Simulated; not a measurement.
Response to strain in SrTe

The reference is SrTe in the rock salt structure (space group Fm-3m, No. 225; a = 6.607 Å). Axes: x, y, z lie along the cube axes.

Strains are applied to the cell and any free atomic positions relax.

All numbers come from Kohn–Sham DFT with the PBEsol functional, run with PAW and 420 eV plane waves, no SOC.

Notes on the quantities. energy relative to the base: free energy F.

| case | smallest direct gap | volume per atom | band gap | energy relative to the base |
|---|---|---|---|---|
| base | 2.33 eV | 36.05 Å³ | 1.57 eV | 0 meV/atom |
| tensor shear ε_xy = +2.00 % | 2.19 eV | 36.03 Å³ | 1.46 eV | +2.7 meV/atom |
| tensor shear ε_xy = +1.71 % | 2.21 eV | 36.04 Å³ | 1.48 eV | +2.0 meV/atom |
| tensor shear ε_xy = +0.29 % | 2.31 eV | 36.05 Å³ | 1.56 eV | +0.1 meV/atom |
| tensor shear ε_xy = +1.43 % | 2.23 eV | 36.04 Å³ | 1.49 eV | +1.4 meV/atom |
| tensor shear ε_xy = +0.57 % | 2.29 eV | 36.04 Å³ | 1.54 eV | +0.2 meV/atom |
| tensor shear ε_xy = +1.14 % | 2.25 eV | 36.04 Å³ | 1.51 eV | +0.9 meV/atom |
| tensor shear ε_xy = +0.86 % | 2.27 eV | 36.04 Å³ | 1.53 eV | +0.5 meV/atom |

Spin-orbit coupling, missing from the scalar runs, can matter with Te. No phonon test of stability was made.
